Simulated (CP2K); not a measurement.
Worked example: self-consistent single point of CuRhO₂ (R-3m, 4 atoms in the cell) in CP2K.

Computed with PBEsol, GPW, DZVP-MOLOPT-SR-GTH basis, GTH-PBE potentials (GTH_POTENTIALS) (CP2K).

```xyz
4
Lattice="6.0319 0.0000 0.0000 5.2236 3.0162 0.0000 5.2236 1.3998 2.6717" Properties=species:S:1:pos:R:3 pbc="T T T"
Cu     0.0000     0.0000     0.0000
Rh     8.2395     2.2080     1.3359
O     14.7131     3.9428     2.3854
O      1.7659     0.4732     0.2863
```

Reference input (self-consistent single point, DFT LDA (Pade form), GPW, DZVP-MOLOPT-SR-GTH basis, GTH-PADE potentials (GTH_POTENTIALS)): CUTOFF = 600 Ry; REL_CUTOFF = 40 Ry; SMEAR/METHOD = FERMI_DIRAC; ELECTRONIC_TEMPERATURE = 580.23 K; KPOINTS/SCHEME = MONKHORST-PACK 6 6 6; GAMMA_CENTERED = T; XC_FUNCTIONAL = PADE; Cu/BASIS_SET = DZVP-MOLOPT-SR-GTH; Cu/POTENTIAL = GTH-PADE-q11; Rh/BASIS_SET = DZVP-MOLOPT-SR-GTH; Rh/POTENTIAL = GTH-PADE-q17; O/BASIS_SET = DZVP-MOLOPT-SR-GTH. This run's input differs from it in these lines:

```diff
@@ -44,3 +44,6 @@
     &XC
-      &XC_FUNCTIONAL PADE
+      &XC_FUNCTIONAL
+        &PBE
+          PARAMETRIZATION PBESOL
+        &END PBE
       &END XC_FUNCTIONAL
@@ -77,3 +80,3 @@
       BASIS_SET DZVP-MOLOPT-SR-GTH
-      POTENTIAL GTH-PADE-q11
+      POTENTIAL GTH-PBE-q11
     &END KIND
@@ -81,3 +84,3 @@
       BASIS_SET DZVP-MOLOPT-SR-GTH
-      POTENTIAL GTH-PADE-q17
+      POTENTIAL GTH-PBE-q17
     &END KIND
@@ -85,3 +88,3 @@
       BASIS_SET DZVP-MOLOPT-SR-GTH
-      POTENTIAL GTH-PADE-q6
+      POTENTIAL GTH-PBE-q6
     &END KIND
```

Log, with long lists cut:

```
 SCF WAVEFUNCTION OPTIMIZATION

  Step     Update method      Time    Convergence         Total energy    Change
     1 NoMix/Diag. 0.30E+00      -     0.85107789      -190.4486899672 -1.90E+02
     2 Broy./Diag. 0.30E+00      -     0.26771042      -190.9737103908 -5.25E-01
     3 Broy./Diag. 0.30E+00      -     0.07354593      -190.2408451009  7.33E-01
     4 Broy./Diag. 0.30E+00      -     0.01515723      -190.3326236086 -9.18E-02
     5 Broy./Diag. 0.30E+00      -     0.00750694      -190.1783648960  1.54E-01
     6 Broy./Diag. 0.30E+00      -     0.00480684      -190.1385175829  3.98E-02
   [... 5 lines left out ...]
    12 Broy./Diag. 0.30E+00      -     0.00002602      -190.1728977542 -2.10E-04
    13 Broy./Diag. 0.30E+00      -     0.00000434      -190.1728124953  8.53E-05
    14 Broy./Diag. 0.30E+00      -     0.00000428      -190.1727943514  1.81E-05
    15 Broy./Diag. 0.30E+00      -     0.00000038      -190.1727950595 -7.08E-07
  *** SCF run converged in    15 steps ***

  Overlap energy of the core charge distribution:               0.00000007867852
  Self energy of the core charge distribution:               -341.56327028537163
  Core Hamiltonian energy:                                     90.35663955567045
  Hartree energy:                                              86.68133878349305
  Exchange-correlation energy:                                -25.64749594901581
  Electronic entropic energy:                                  -0.00000724285709
  Fermi energy:                                                 0.28220819080645

  Total energy:                                              -190.17279505949321
  Total energy (extrapolated to T->0):                       -190.17279143806468

                     Mulliken Population Analysis

   [... lines left out ...]

 STRESS| Analytical stress tensor [bar]
 STRESS|                        x                   y                   z
 STRESS|      x       -6.37745844491E+04   1.72863967639E+03   1.04579217088E+03
 STRESS|      y        1.72863967639E+03  -6.97654798361E+04   2.80258435955E+02
 STRESS|      z        1.04579217088E+03   2.80258435955E+02  -7.00589624925E+04
 STRESS| 1/3 Trace                                            -6.78663422592E+04
```

The run converged in 15 iterations. Against the reference run the pressure goes from -15.08 to -6.79 GPa, the largest force goes from 0.619 to 0.515 eV/Å and the gap on the mesh goes from 0.629 to 0.599 eV.

The starting cell comes from a database of computed structures (which also holds hypothetical and non-ambient phases and stackings), without a prior relaxation at this level. Its lattice was rescaled by a random factor within 2.5 % of one. Values carry the incompleteness of an atom-centred basis. The potentials were made for another functional than the one used. With a pressure of about -7 GPa the cell is away from its equilibrium volume at this level.

Cost on one core of a shared machine: roughly 2 min.
